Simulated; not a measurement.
Checking a run of the unnamed code on Cs2TaCl6 (Fm-3m, 9 atoms in the cell). The aim is a self-consistent single point with DFT, LDA (PW92), plane waves, default PAW files made with PBE.

Cell that was meant: a = 7.1000 Å, b = 7.1000 Å, c = 7.1000 Å, α = 60.00°, β = 60.00°, γ = 60.00°.

Part of the input:

Unnamed-code input:
```yaml
  xc: lda
  pseudopotentials: { kind: paw }
scf:
  occupations: { method: cold, width: 1.36 }
output:
  forces: true
  eigenvalues: true
```

The program printed (abridged):

```
WARN basis.ecutwfc = 420 eV, the default
WARN dft: RAYON_NUM_THREADS=1 ignored (pool sized by the plan → 1); use --threads N
   [... lines left out ...]
PAW frozen core: Cl, regenerated for the run's functional, and the local potential with it
Initial density: superposition of atomic densities (neutral atoms: chi_scale 0, normalization atom), corrected by the library's trained network
Initial wavefunctions: pseudopotential atomic-orbital guess
Eigensolver: davidson
Functional: x = slater, c = lda
SCF iter   1: F=—  HF=-26972.647763 eV  |F-HF|=—  |Δ(HF+E_count)|=         —  Δρ=5.09e-3  dr2=5.35e-2  ethr=1.77e-3  ⟨swp⟩=8.6  Hψ=2238  notcnv=0
all-band conjugate gradients solve this SCF's bands
preconditioner: auto → Resta (q_TF=auto, 2.218 Å⁻¹)
SCF iter   2: F=—  HF=-26972.634427 eV  |F-HF|=—  |Δ(HF+E_count)|=   1.33e-2  S|Δr|=    0.00e0  Δρ=2.77e-3  dr2=1.49e-2  ethr=7.33e-5  ⟨swp⟩=1.4  Hψ=565  notcnv=0
   [... lines left out ...]
SCF iter   5: F=—  HF=-26972.629574 eV  |F-HF|=—  |Δ(HF+E_count)|=   1.60e-4  S|Δr|=    0.00e0  Δρ=2.40e-5  dr2=2.35e-6  ethr=4.01e-8  ⟨swp⟩=2.0  Hψ=642  notcnv=0
SCF iter   6: F=—  HF=-26972.629574 eV  |F-HF|=—  |Δ(HF+E_count)|=   4.07e-9  S|Δr|=    0.00e0  Δρ=4.52e-6  dr2=1.01e-7  ethr=3.21e-9  ⟨swp⟩=2.0  Hψ=630  notcnv=0
SCF iter   7: F=-26972.629574 eV  HF=-26972.629574 eV  |F-HF|=2.75e-9  |Δ(HF+E_count)|=   1.61e-8  S|Δr|=    0.00e0  Δρ=9.33e-7  dr2=4.09e-9  ethr=1.37e-10  ⟨swp⟩=9.4  Hψ=1970  notcnv=0
SCF 1 converged in 7 iterations: F = -26972.629574 eV  dr2 = 4.09e-9
Stability not checked (fill_not_monotonic)
Free energy (F): -26972.629574 eV
Internal energy: -26972.669537 eV  (E = F + TS)
E sigma→0 (E₀):  -26972.642895 eV
Entropy (-TS):   0.039963 eV (4.440 meV/atom)
Fermi energy:    5.881717 eV
--- Forces (eV/Å), atoms counted from 1 ---
  atom   1  Cs    -0.00000000     0.00000000     0.00000000
  atom   2  Cs    -0.00000000     0.00000000    -0.00000000
  atom   3  Ta     0.00000000    -0.00000000    -0.00000000
   [... lines left out ...]
  atom   9  Cl     0.00000000    -0.00000000    -0.63504103
--- Stress (GPa, compression-positive) ---
        1.189135      -0.000000      -0.000000
       -0.000000       1.189135       0.000000
        0.000000      -0.000000       1.189135
  P = ⅓ Tr σ = 1.1891 GPa (11.891 kbar)
  The stress holds the Pulay correction. Without it, at fixed plane waves, as pw.x and ABINIT print it: P = 1.1830 GPa
```

### Question
Is anything amiss in this input, and did it matter?

### Answer
The run is not sound. The fault is a smearing width that is far too large. A width of many tenths of an electronvolt moves electrons far across the Fermi level or the gap, and the free energy, forces and stress shift with the occupations. The printed entropy term doesn't show the size of this error: with cold smearing it can be small even at a large width, as here (4.440 meV/atom). To fix it, use a width small against the gap or band features. The run converged in 7 iterations without an error; against the sound input the free energy drops by 81.2 meV/atom, the pressure goes from 1.30 to 1.19 GPa and the largest force goes from 0.738 to 0.635 eV/Å.

An input that runs soundly differs in these lines (not the only fix; some lines may just follow from the change or write a value another way):
```diff
-  occupations: { method: cold, width: 1.36 }
+  occupations: { method: cold, width: 0.2 }
```

With that input, the run converged in 9 iterations: free energy E − TS (on the zero of these files) -26971.8983 eV; Fermi level (on the code's own zero) 6.60 eV; pressure 1.30 GPa; largest force (vector length) 0.738 eV/Å (DFT, LDA (PW92), plane waves, default PAW files made with PBE).

On the sound input: the starting cell comes from a database of published, mostly measured structures (it also holds non-ambient and calculated ones), without a prior relaxation at this level. Its lattice was rescaled by a random factor within 2.5 % of one. Spin polarisation is off; with an odd number of electrons in the cell that forces a metal, and a magnetic state may lie lower. The unnamed code's pressure includes its estimate of the finite-basis (Pulay) stress.
